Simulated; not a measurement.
Defect migration in zinc-blende ZnTe: interstitial H, charge state +1. Calculation: PBE, PAW (plane waves to 420 eV).

Settings: 64 host sites, the relaxed PBE lattice, one k-point at (0.250, 0.250, 0.250), smearing 0.01 eV, spin-restricted, no image-charge correction. No zero-point or tunnelling terms. Spin-orbit coupling is left out. The charge state is imposed; whether it is stable for some Fermi level was not computed. Sites that were not tried may lie lower.

Barriers: single points on a 2×2×2 k-point mesh shifted by half a step at the bands' geometries (they differ from the bands' own by up to 0.07 eV, and are uncertain by about as much).

Relaxed starting cell (atoms counted from 1):

```xyz
65
Lattice="12.3600 0.0000 0.0000 0.0000 12.3600 0.0000 0.0000 0.0000 12.3600" Properties=species:S:1:pos:R:3 pbc="T T T"
Zn    -0.3785    -0.3833     0.3736
Zn    -0.0064    -0.0111     6.1718
Zn    -0.0061     6.1784     0.0012
Zn    -0.0120     6.1929     6.1588
Zn     6.1831    -0.0109     0.0011
Zn     6.1966    -0.0163     6.1596
Zn     6.1872     6.1829     0.0089
Zn     6.1853     6.1807     6.1756
Te     1.5495     1.5451     4.6555
Te     1.7854     1.7852    10.5816
Te     1.5559     7.7213     4.6427
Te     1.5471     7.7091    10.8176
Te     7.7249     1.5518     4.6432
Te     7.7133     1.5428    10.8176
Te     7.7289     7.7250     4.6348
Te     7.7166     7.7125    10.8081
Zn     0.0235     3.0914     3.1227
Zn    -0.0784     3.1945     9.1553
Zn    -0.0108     9.2319     3.1221
Zn     0.0222     9.2306     9.2580
Zn     6.1882     3.0958     3.0953
Zn     6.1948     3.0936     9.2594
Zn     6.1792     9.2613     3.0910
Zn     6.1811     9.2615     9.2637
Te     1.5402     4.6482     1.5643
Te     1.5636     4.6708     7.6900
Te     1.5811    10.7732     1.5945
Te     1.5397    10.8054     7.7182
Te     7.7305     4.6349     1.5458
Te     7.7326     4.6401     7.7233
Te     7.7244    10.8117     1.5507
Te     7.7271    10.8101     7.7249
Zn     3.0956     0.0193     3.1223
Zn     3.1966    -0.0808     9.1568
Zn     3.1002     6.1851     3.0947
Zn     3.0974     6.1906     9.2588
Zn     9.2365    -0.0138     3.1218
Zn     9.2341     0.0184     9.2572
Zn     9.2650     6.1753     3.0910
Zn     9.2661     6.1782     9.2633
Te     4.6523     1.5359     1.5640
Te     4.6735     1.5598     7.6913
Te     4.6393     7.7270     1.5452
Te     4.6442     7.7283     7.7228
Te    10.7779     1.5771     1.5937
Te    10.8095     1.5356     7.7179
Te    10.8154     7.7198     1.5504
Te    10.8144     7.7238     7.7246
Zn     3.1835     3.1796     0.1020
Zn     3.1024     3.0987     6.1607
Zn     3.0942     9.2368    -0.0242
Zn     3.0966     9.2614     6.1761
Zn     9.2399     3.0906    -0.0244
Zn     9.2653     3.0927     6.1759
Zn     9.2310     9.2270     0.0121
Zn     9.2646     9.2609     6.1778
Te     4.6474     4.6435     4.6317
Te     4.6556     4.6517    10.8042
Te     4.6390    10.8114     4.6358
Te     4.6433    10.8071    10.8228
Te    10.8152     4.6350     4.6355
Te    10.8108     4.6396    10.8230
Te    10.8130    10.8094     4.6400
Te    10.7679    10.7643    10.7778
H      0.7596     0.7594    -0.8907
```
Cell charge +1.

End state 1 differs by these moves (Å; atoms that move under 0.08 Å are left out):

```
atom  element     Δx     Δy     Δz
----  -------  -----  -----  -----
1          Zn   0.73   0.74  -0.02
10         Te  -0.19  -0.19   0.21
18         Zn   0.06  -0.07   0.11
20         Zn   0.06  -0.07  -0.10
34         Zn  -0.07   0.06   0.11
38         Zn  -0.06   0.07  -0.09
49         Zn  -0.05  -0.06  -0.09
55         Zn  -0.07  -0.07   0.06
64         Te  -0.18  -0.18  -0.20
65          H  -1.53  -1.58   0.11
```

Question: Give the forward and backward barriers to end state 1 at the level PBE, PAW.

Answer: forward 0.44 eV, backward 0.44 eV; at the saddle point atom 65 has neighbours Te at 2.09, Te at 2.12; Zn at 1.87 Å. The saddle point's order was not checked, and it lies on a symmetry element of the cell, where a band can be held.

End state 2 differs by these moves (Å; atoms that move under 0.08 Å are left out):

```json
[
 {"atom": "1", "element": "Zn", "Δx": "0.26", "Δy": "0.27", "Δz": "-0.29"},
 {"atom": "10", "element": "Te", "Δx": "-0.48", "Δy": "-0.48", "Δz": "0.00"},
 {"atom": "49", "element": "Zn", "Δx": "0.26", "Δy": "0.26", "Δz": "0.25"},
 {"atom": "65", "element": "H", "Δx": "1.51", "Δy": "1.55", "Δz": "0.11"}
]
```

Question: Estimate the forward and backward barriers to end state 2 that PBE, PAW returns for this input.

Answer: forward 0.37 eV, backward 0.37 eV; at the saddle point atom 65 has neighbours Te at 1.70 Å. The saddle point's order was not checked.
